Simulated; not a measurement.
```
CELL_PARAMETERS angstrom
      4.70111     0.00000     0.00000
     -2.35055     4.07128     0.00000
      0.00000     0.00000    23.06105
ATOMIC_POSITIONS crystal
  Sn 0.00000 0.00000 0.99963
  Sn 0.00000 0.00000 0.12537
  Sn 0.66667 0.33333 0.16699
  Sn 0.66667 0.33333 0.29168
  Sn 0.33333 0.66667 0.33332
  Sn 0.33333 0.66667 0.45801
  Sn 0.00000 0.00000 0.49963
  Sn 0.00000 0.00000 0.62537
  Sn 0.33333 0.66667 0.66699
  Sn 0.33333 0.66667 0.79168
  Sn 0.66667 0.33333 0.83332
  Sn 0.66667 0.33333 0.95801
```

Methods: PBE (plane waves to 420 eV, PAW); HSE06 (plane waves to 420 eV, PAW). Geometries and values that name no level are of the first. Scalar-relativistic, without spin–orbit coupling. Its k-point mesh 12×12×2, Fermi–Dirac width 0.01 eV. HSE06 ran on meshes of its own (6×6×1); its edges and gaps are taken over the mesh and over extra points off it, mostly where PBE has its edges.

Problem. Which polytype is this, and how does it compare with the cubic form?

Solution. Sn 6H (hcchcc), stacking ACBABC, hexagonality 33 %, space group P6_3/mmc (a stacking that need not occur in nature); +5.7 meV/atom against 3C, layer spacing over a = 0.8176 (ideal 0.8165), PBE gap 0.00 eV, HSE06 gap 0.00 eV.
